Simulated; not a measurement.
A junction of Si and GaP (zinc blende or diamond type) with the (110) plane, the lattice of Si, an extra in-plane strain of +2 %, plain interfaces has a valence offset of -0.46 eV and a conduction offset of +0.75 eV (GaP less Si; cell of 7/7 layers).

Plane-wave PAW runs of the program at 420 eV without spin–orbit coupling: superlattices relaxed at PBE give the line-up of the potential, and HSE06 the edges of the strained bulks, on coarser meshes and at the points of PBE's edges. Conduction edges are the lowest valleys, and lattices are PBE's, which mostly lie over measured ones. Materials are held in the type named, stable or not, and perovskites are cubic and untilted by symmetry.

The pair is picked from cases where an offset moves by 0.05 eV or more; larger jumps than 0.2 eV per 1 % of strain, or 0.6 eV, are left out as doubtful line-ups.

How do they change on going to an extra in-plane strain of 0 %, all else kept?

The valence offset moves by +0.07 eV to -0.39 eV, and the conduction offset stays within 0.05 eV, at +0.71 eV.
